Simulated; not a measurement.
# Point defect Ru_Zr in metastable polar orthorhombic ZrO2

These are PBE, PAW (plane waves to 420 eV) values and carry that method's errors. A supercell of 96 sites (2×2×2 repeats of a cell of 12 atoms) was used; the energies come from a 2×2×2 shifted sampling of its zone. Site at the start: the Zr site. Finite-size correction: monopole term and site-potential alignment. Dielectric constants: PBE linear response of the host. Finite-size and sampling errors can reach tenths of an eV here.  Spin–orbit coupling is left out. Each state is the lowest found from its start.

Charges with a result: +1, 0, −1. Others weren't obtained, and one of them could lie lower, also by skipping a charge.

```json
[
 {"charge": "+1", "moment (μB)": "3.0", "point group": "C1", "largest move off a lattice site (Å)": "0.39", "image correction with alignment (eV)": "0.02", "above the lowest spin state (eV)": "0.00"},
 {"charge": "0", "moment (μB)": "2.0", "point group": "C1", "largest move off a lattice site (Å)": "0.34", "image correction with alignment (eV)": "0.00", "above the lowest spin state (eV)": "0.00"},
 {"charge": "0", "moment (μB)": "not spin-polarised", "point group": "C1", "largest move off a lattice site (Å)": "0.15", "image correction with alignment (eV)": "0.00", "above the lowest spin state (eV)": "0.31"},
 {"charge": "−1", "moment (μB)": "1.0", "point group": "C1", "largest move off a lattice site (Å)": "0.31", "image correction with alignment (eV)": "0.08", "above the lowest spin state (eV)": "0.00"},
 {"charge": "−1", "moment (μB)": "1.0", "point group": "C1", "largest move off a lattice site (Å)": "0.31", "image correction with alignment (eV)": "0.08", "above the lowest spin state (eV)": "0.00"}
]
```

Point groups are those of the whole cell at tolerances of 0.03 and 0.1 Å ("near" where only the looser one holds); none is given for unsettled states.

Starting moments that weren't kept: charge 0 began with 4 μB and ended with 2.0; charge −1 began with 5 μB and ended with 1.0.

Transition levels above the valence-band maximum: ε(+1/0) = 1.32 eV; ε(0/−1) = 1.91 eV. On the lower envelope of the bound states, inside the gap: (+1/0) at 1.32 eV; (0/−1) at 1.91 eV.

Flagged in the runs: a host whose relaxation on this sampling wasn't shown to rest, a strain field that reaches the edge of the cell.

All states together cost around 14 core-hours (rough).
